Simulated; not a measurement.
# SiSe₂ (space group Ibam, No. 72; made of chains)

```yaml
crystal:
  lattice:
    - [-3.12043, 4.99928, 2.93889]
    - [3.12043, -4.99928, 2.93889]
    - [3.12043, 4.99928, -2.93889]
  atoms:
    - { symbol: Se, position: [0.87940, 0.79707, 0.67647] }
    - { symbol: Se, position: [0.37940, 0.70293, 0.08233] }
    - { symbol: Se, position: [0.62060, 0.29707, 0.91767] }
    - { symbol: Se, position: [0.12060, 0.20293, 0.32353] }
    - { symbol: Si, position: [0.75000, 0.75000, 0.00000] }
    - { symbol: Si, position: [0.25000, 0.25000, 0.00000] }
```

Level of theory: r2SCAN (plane waves to 500 eV, PAW, without spin-orbit coupling). Γ-centred 8×8×8 mesh, Fermi–Dirac width 0.05 eV.

```json
{
  "volume_per_atom": "30.56 Å³",
  "density": "3.37 g/cm³",
  "band_gap": "2.31 eV, indirect, Σ₀–Γ (12 % along) → X",
  "total_energy": "-3865.623 eV/atom (σ→0; compares only within this code and set-up)"
}
```

Whether these cells are dynamically stable was not tested. No dispersion term is included, though the crystal is made of layers, chains or molecules, so its spacings can come out too wide.

The program is an electronic-structure code.
